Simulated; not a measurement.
Base system: InP in the zinc blende structure (space group F-43m, No. 216; a = 5.960 Å). Axes: x, y, z lie along the cube axes.

The values are results of PBE (PAW, scalar-relativistic without spin-orbit coupling), not measurements.

Strains are applied to the cell and any free atomic positions relax.

One change was made to it. Results:

The valley order (the lowest conduction-band minima on the path, energy above the VBM, named in the base's zone) changes from Γ 0.44 eV; L along ⟨111⟩ 1.38 eV; X along ⟨100⟩ 1.85 eV to Γ 0.49 eV; L along [1-11] 1.37 eV; X along [001] 1.69 eV; X along [100] 1.79 eV; the pressure (mean of the normal stresses, compression positive) goes from zero to 1.25 GPa.

**Question.** Which of these changes matches the shifts?
(A) uniaxial strain ε_zz = +0.50 %
(B) uniaxial strain ε_zz = +2.00 %
(C) uniaxial strain ε_zz = −2.00 %
(D) uniaxial strain ε_zz = −2.50 %

**Answer.** C, uniaxial strain ε_zz = −2.00 %. For comparison, the valley order in the other runs: uniaxial strain ε_zz = −2.50 % gives Γ 0.50 eV; L along [1-11] 1.36 eV; X along [001] 1.65 eV; X along [100] 1.78 eV; uniaxial strain ε_zz = +2.00 % gives Γ 0.30 eV; L along [111] 1.30 eV; uniaxial strain ε_zz = +0.50 % gives Γ 0.41 eV; L along [111] 1.36 eV; X along [010] 1.84 eV; X along [001] 1.87 eV.

The levels and masses belong to the bands next to the band gap. Whether these cells are dynamically stable was not tested.
